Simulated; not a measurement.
Consider KBr in the rock salt structure (space group Fm-3m, No. 225).

```yaml
crystal:
  lattice:
    - [0.00000, 3.35273, 3.35273]
    - [3.35273, 0.00000, 3.35273]
    - [3.35273, 3.35273, 0.00000]
  atoms:
    - { symbol: K, position: [0.00000, 0.00000, 0.00000] }
    - { symbol: Br, position: [0.50000, 0.50000, 0.50000] }
```

Cartesian axes are those of the cell as printed.

Level of theory: PBE, spin-orbit coupling left out.

Base values:

- Band gap: 4.31 eV

It is then changed as follows: the cell is stretched by 0.50 % along z with no lateral relaxation; the atoms relax in the strained cell.

Task: What happens to the energy relative to the base, band gap and stress?

Result: The energy is nearly the same; the band gap falls by 0.01 eV (4.31 eV → 4.30 eV); the stress (xx, yy, zz, yz, xz, xy; compression positive) amounts to (-0.02, -0.02, -0.15, 0.00, 0.00, 0.00) GPa.

Stability against distortions was not tested.
